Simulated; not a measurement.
A thermal frame of InP (zinc blende), cell In32P32, begun in the crystal structure, held near 10 GPa, above the pressure where another phase becomes the stable one in the real material [in the run: it stayed crystalline]. Calculation: r2SCAN (plane waves, PAW).

| Property | Value |
|---|---|
| plane-wave cutoff | 500 eV |
| k-points | Γ only |
| spin | not polarised; no spin-orbit coupling |

A check of the k-sampling: on the last frame of the same run a denser mesh moved the r2SCAN forces by 0.022 eV/Å rms, the static pressure by -0.35 GPa and the free energy by -58 meV/atom.

```xyz
64
Lattice="11.3825 0.0000 0.0000 0.0000 11.3825 0.0000 0.0000 0.0000 11.3825" Properties=species:S:1:pos:R:3:forces:R:3 pbc="T T T"
P     1.3161    1.2418    4.4085  -0.613   0.207  -0.623
P     1.3139    4.2643    1.5937   0.691   0.260   0.316
P     4.3052    1.4492    1.4607   0.132   0.391  -0.288
P     4.1708    4.1827    4.4095  -0.434  -0.706   0.067
In   -0.0172   -0.1343   -0.0577   0.758   0.935   0.619
In   -0.0558    2.8928    3.0130  -0.343  -1.087   0.497
In    2.9847    0.0762    2.9578  -0.376  -0.072   0.138
In    2.6570    2.8424    0.1495   0.157  -0.998  -0.070
P     1.4994    1.3017    9.9181  -0.913   0.806   0.208
P     1.3493    4.2891    7.1523   0.186  -0.167   0.047
P     4.1111    1.2450    7.1173   0.341  -0.203   0.220
P     3.9893    4.3170   10.1121   0.791  -0.245  -0.293
In   -0.3218   -0.1479    5.6867   1.088  -0.190   0.647
In   -0.0731    2.8228    8.4909   0.296  -0.895   0.599
In    2.8580   -0.2666    8.6306  -0.046   0.050  -0.098
In    2.6512    2.6853    5.8057   0.295   0.623  -0.188
P     1.3777    6.9722    4.2324  -0.510   0.515   0.344
P     1.5613   10.0797    1.4810  -0.640  -0.879  -0.178
P     4.3581    7.0155    1.4485  -0.573   0.486   0.234
P     4.2598    9.8196    4.2593  -0.352   0.430   1.176
In   -0.1095    5.5436    0.1271  -0.203  -0.842  -1.266
In    0.0551    8.4772    2.7521   0.692   0.077  -0.401
In    2.9403    5.6856    2.9020  -0.106  -0.552  -0.089
In    2.7228    8.3216    0.1371   0.114   0.559   0.112
P     1.1371    7.1198   10.0936   0.904  -0.985  -0.177
P     1.2502    9.8460    7.2613  -0.211   0.418  -1.045
P     4.1770    7.0858    7.1148   0.033   0.298   0.238
P     4.2313    9.6718   10.0622  -0.117   0.092  -0.084
In   -0.1059    5.5411    5.6539   0.664   0.353  -0.247
In   -0.2006    8.3876    8.5472  -0.345   0.416  -0.059
In    2.7284    5.7422    8.5897  -0.492   0.586   0.355
In    2.6595    8.4974    5.7314   0.248   0.116  -0.278
P     7.0373    1.3668    4.2370   0.579   0.789   0.126
P     7.1086    4.2966    1.4485  -0.088   0.530   0.101
P    10.0074    1.3404    1.5114   0.407  -0.140  -0.095
P     9.7244    4.1447    4.4520   0.193  -0.271  -0.623
In    5.6151   -0.1879    0.0133  -1.154   0.017   0.673
In    5.7040    2.9479    2.9399  -0.464  -0.166  -0.484
In    8.4667   -0.0180    2.8546   0.450  -0.126  -0.073
In    8.3776    2.6217    0.2413  -0.018   0.035  -0.644
P     6.8459    1.3510   10.0846   0.574   0.746  -0.049
P     6.9354    4.0671    7.4396   0.328   0.084  -0.133
P     9.7999    1.2649    7.2342   0.256   0.497  -0.013
P     9.8245    3.9700   10.0987   0.532   0.565   0.128
In    5.6997    0.0255    5.6680  -1.107  -0.806   0.028
In    5.3046    2.6925    8.6974  -0.083   0.416   0.255
In    8.3493   -0.0093    8.7743   0.125  -0.263  -0.660
In    8.3266    2.7243    5.8956  -0.206  -0.241   0.002
P     6.9534    6.8145    4.3376  -0.363   0.657   0.858
P     7.0411    9.9323    1.4954   0.406  -0.781   0.042
P     9.9247    7.0203    1.4042  -0.219   0.698   0.910
P     9.9179    9.8003    4.1058  -0.766  -0.316   0.600
In    5.6741    5.7082   -0.0631   0.316  -0.944  -0.219
In    5.7250    8.4277    2.9413   0.083  -0.111  -0.202
In    8.5558    5.7194    2.9504   0.021  -0.777  -0.602
In    8.5219    8.4940    0.0730  -0.909  -0.170  -0.133
P     7.1082    7.0601    9.8991   0.219   0.827   0.026
P     7.1307   10.0231    7.0505   0.717  -0.887   0.098
P     9.8928    6.9008    7.0992  -0.551   0.640   0.008
P     9.8713    9.9161   10.0253  -0.305  -0.394  -0.541
In    5.5654    5.4244    5.9636   0.260   0.554  -0.334
In    5.6972    8.5690    8.4389   0.166  -0.532  -0.081
In    8.5673    5.5383    8.6602  -0.222  -0.377   0.007
In    8.4928    8.3354    5.5683  -0.295   0.449   0.591
```

### Question
At which temperature was this frame sampled?
(A) 1470 K
(B) 300 K
(C) 870 K
(D) 510 K

### Answer
B, 300 K. The rms force component is 0.50 eV/Å.
